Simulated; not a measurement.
# BeTe: response to strain

Consider BeTe in the zinc blende structure (space group F-43m, No. 216; a = 5.604 Å). Axes: x, y, z lie along the cube axes.

Strains are applied to the cell and any free atomic positions relax; under biaxial strain the out-of-plane vector relaxes too.

Level of theory: PBEsol (PAW, no spin-orbit coupling).

Notes on the quantities. in-plane stress: mean in-plane stress (compression positive).

```json
[
 {"change": "base", "in-plane stress": "–", "volume per atom": "22.00 Å³"},
 {"change": "biaxial strain −2.08 %, plane normal [111], relaxed out of plane", "in-plane stress": "+3.2 GPa", "volume per atom": "(withheld)"},
 {"change": "biaxial strain −1.25 %, plane normal [111], relaxed out of plane", "in-plane stress": "(withheld)", "volume per atom": "(withheld)"},
 {"change": "biaxial strain −0.83 %, plane normal [111], relaxed out of plane", "in-plane stress": "+1.2 GPa", "volume per atom": "21.71 Å³"},
 {"change": "biaxial strain −0.42 %, plane normal [111], relaxed out of plane", "in-plane stress": "+0.6 GPa", "volume per atom": "21.86 Å³"},
 {"change": "biaxial strain +0.42 %, plane normal [111], relaxed out of plane", "in-plane stress": "-0.6 GPa", "volume per atom": "22.15 Å³"},
 {"change": "biaxial strain +0.83 %, plane normal [111], relaxed out of plane", "in-plane stress": "-1.1 GPa", "volume per atom": "22.29 Å³"},
 {"change": "biaxial strain +1.25 %, plane normal [111], relaxed out of plane", "in-plane stress": "-1.7 GPa", "volume per atom": "22.44 Å³"},
 {"change": "biaxial strain +2.08 %, plane normal [111], relaxed out of plane", "in-plane stress": "-2.7 GPa", "volume per atom": "(withheld)"},
 {"change": "biaxial strain +2.50 %, plane normal [111], relaxed out of plane", "in-plane stress": "-3.2 GPa", "volume per atom": "22.89 Å³"}
]
```

Question: Complete the table.

Answer: 
- biaxial strain −2.08 %, plane normal [111], relaxed out of plane, volume per atom: 21.29 Å³
- biaxial strain −1.25 %, plane normal [111], relaxed out of plane, in-plane stress: +1.9 GPa
- biaxial strain −1.25 %, plane normal [111], relaxed out of plane, volume per atom: 21.57 Å³
- biaxial strain +2.08 %, plane normal [111], relaxed out of plane, volume per atom: 22.74 Å³

No phonon test of stability was made.
